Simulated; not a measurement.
What uniaxial strain ε_zz = +3.00 % does to InAgTe2

Start from InAgTe2 in the chalcopyrite structure (space group I-42d, No. 122; a = 6.3535 Å, c = 12.6374 Å). Axes: x, y, z lie along a, b, c of the conventional cell.

The change: the cell is stretched by 3.00 % along z with no lateral relaxation, atoms relaxed at fixed cell.

Computed with LDA/PAW, without spin-orbit coupling. k-mesh 7×7×7 (Γ-centred); smearing 0.05 eV (Fermi–Dirac).

```csv
quantity,base,changed,shift
volume per atom,31.88 Å³,32.84 Å³,+0.96 Å³
space group,I-42d (No. 122),I-42d (No. 122),–
shortest interatomic distance,2.709 Å,2.737 Å,+0.0274 Å
energy relative to the base (free energy F),0 meV/atom,+5.4 meV/atom,+5.4 meV/atom
"pressure (mean of the normal stresses, compression positive)",0.0 GPa,-1.4 GPa,-1.4 GPa
band gap,zero,zero,–
"stress (xx, yy, zz, yz, xz, xy; compression positive) (rough)",–,"(-1.2, -1.2, -1.8, 0.0, 0.0, 0.0) GPa",–
```

Cost of the whole job for the changed cell (relaxation, final SCF and bands): very roughly 6 core-minutes.

The mesh was chosen for an insulator and is coarse for the gapless case. Without a gap, meshes like the base's 7×7×7 leave anisotropic stresses uncertain by several tenths of a GPa, and small strain energies with them. Spin-orbit coupling, missing from the scalar runs, can matter with Te. Stability against distortions was not tested. The final runs are not spin-polarised. Gaps under 0.05 eV, about the width of the smearing, are given as zero. The zero or small gap of InAgTe2 can change with the level of theory.
